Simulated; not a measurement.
Starting structure for a constructed model of the (0001) surface of hcp Co, ferromagnetic, a pseudomorphic layer of Ni in the other hollow (bottom of the slab: a bare face, its two planes held).

```
CELL_PARAMETERS angstrom
      2.49292     0.00000     0.00000
     -1.24646     2.15893     0.00000
      0.00000     0.00000    28.50000
ATOMIC_POSITIONS crystal
  Co 0.66667 0.33333 0.28472
  Co 0.33333 0.66667 0.35547
  Co 0.66667 0.33333 0.42622
  Co 0.33333 0.66667 0.49697
  Co 0.66667 0.33333 0.56771
  Co 0.33333 0.66667 0.63846
  Ni 0.00000 0.00000 0.71528
```

Calculation: PBE (plane waves to 420 eV, PAW).

Slab: 7 atoms, 12.3 Å thick at the start with caps and adatoms (thin: gaps and levels are the slab's own); k 17x17x1, smearing 0.1 eV, dipole-corrected; 2 atoms held, the rest relaxed; held to the start's symmetry, so lower structures may exist; spin-polarised, no spin-orbit, no U. Held atoms (counted from 1): 1, 2.

Q: Which atoms move most when this structure relaxes, how far, and what energy is gained?

A: the energy falls by 0.082 eV. In PBE it lies 0.02 eV a 1x1 cell over the lowest computed structure of the same composition (a pseudomorphic layer of Ni in the host's stacking). Moves over a fifth of the largest (Å, atoms counted from 1):

```
atom    Δx    Δy     Δz
----  ----  ----  -----
Ni7   0.00  0.00  -0.17
```

Path of the relaxation:

```
step  E − E_final (eV)  largest force component (eV/Å)
----  ----------------  ------------------------------
1                0.082                           0.774
2                0.018                           0.405
3                0.001                           0.100
4                0.000                           0.005
5                0.000                           0.005
```
